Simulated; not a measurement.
System: quartz-high SiO₂ (high-temperature phase). Method: PBE (PAW).

Settings: plane-wave cutoff 520 eV, scalar-relativistic PAW data made under PBE.

Cell (relaxed at this level):

```xyz
9
Lattice="5.1054 0.0000 0.0000 -2.5527 4.4214 0.0000 0.0000 0.0000 5.5856" Properties=species:S:1:pos:R:3 pbc="T T T"
Si     2.5527     0.0000     0.0000
Si    -1.2763     2.2107     3.7238
Si     1.2763     2.2107     1.8619
O      2.5527     2.5819     2.7928
O      1.5930     0.9197     0.9309
O      3.5124     0.9197     4.6547
O      0.0000     1.8394     2.7928
O      0.9597     3.5017     0.9309
O     -0.9597     3.5017     4.6547
```

Question: Give the computed Voigt–Reuss–Hill bulk modulus, Voigt–Reuss–Hill shear modulus (Hill average), Young modulus and Poisson ratio.

Answer: 
- Voigt–Reuss–Hill bulk modulus = 133 GPa
- Voigt–Reuss–Hill shear modulus (Hill average) = 32.4 GPa
- Young modulus = 89.9 GPa
- Poisson ratio = 0.388

Note: symmetry holds this phase in the static calculation, where it need not be a minimum; held by symmetry at 0 K, a high-temperature phase can be a saddle point; the volume lies 6 % above that of the published cell.

Elastic constants are with the ions relaxed.

Computed values are for the static lattice.

Cost on a shared machine: very roughly 40 core-minutes.
